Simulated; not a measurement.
A set of cells, compared by their work function (top / bottom face where they differ).

Cell A: a slab of Al (fcc, Fm-3m) cut along (111), 7 atoms, hexagonal cell of 2.86 Å (7.1 Å²), symmetry P-3m1 within 0.02 Å, 14.0 Å thick under 16 Å of vacuum, in-plane vectors held at the crystal's; planes from bottom to top: Al × 7; all atoms within 0.5 Å of the crystal's sites, in a cell too small to show a reconstruction; spin state with PBE: run without spin, k-point mesh 18×18×1.
```
CELL_PARAMETERS angstrom
      2.85711     0.00000     0.00000
      1.42856     2.47433     0.00000
      0.00000     0.00000    29.99694
ATOMIC_POSITIONS crystal
  Al 0.00000 0.00000 0.26664
  Al 0.33333 0.33333 0.34499
  Al 0.66667 0.66667 0.42212
  Al 0.00000 0.00000 0.50000
  Al 0.33333 0.33333 0.57788
  Al 0.66667 0.66667 0.65501
  Al 0.00000 0.00000 0.73336
```

Cell B: a slab of Pt (fcc, Fm-3m) cut along (111), 7 atoms, hexagonal cell of 2.81 Å (6.8 Å²), symmetry P-3m1 within 0.02 Å, 13.7 Å thick under 16 Å of vacuum, in-plane vectors held at the crystal's; planes from bottom to top: Pt × 7; all atoms within 0.5 Å of the crystal's sites, in a cell too small to show a reconstruction; spin state with PBE: run without spin, k-point mesh 19×19×1.
```xyz
7
Lattice="2.8085 0.0000 0.0000 1.4043 2.4322 0.0000 0.0000 0.0000 29.7588" Properties=species:S:1:pos:R:3 pbc="T T T"
Pt     0.0000     0.0000     8.0052
Pt     1.4043     0.8107    10.3134
Pt     2.8085     1.6215    12.5938
Pt     0.0000     0.0000    14.8794
Pt     1.4043     0.8107    17.1650
Pt     2.8085     1.6215    19.4454
Pt     0.0000     0.0000    21.7536
```

Plane-wave PAW calculations with the program, its PAW set soft_1, cutoff 420 eV, 500 eV for r2SCAN. The structures are at rest with PBE, within the held lattices; other levels are single points on them. Neutral cells; Fermi-Dirac smearing of at most 0.10 eV in the solids, energies taken to zero width. The lattices are those relaxed with PBE, so at other levels the solids can be strained, which adds to the spread. The structures are the rest points that the relaxations reached, not proven lowest. Spin-orbit coupling is left out. Values are for these cell sizes. A dispersion term ran beside these levels; it doesn't touch the electrons. Vacuum level less Fermi level; the slabs are metallic.

What does PBE give for the work function (top / bottom face where they differ) of each cell (eV)?


| cell | PBE |
|---|---|
| A | 4.04 |
| B | 5.68 |

With PBE the top face's value of B exceeds that of A by 1.64 eV.

Does the picture change with the functional?


```
system  r2SCAN
------  ------
A         4.08
B         5.74
```

With r2SCAN the top face's value of B exceeds that of A by 1.66 eV.
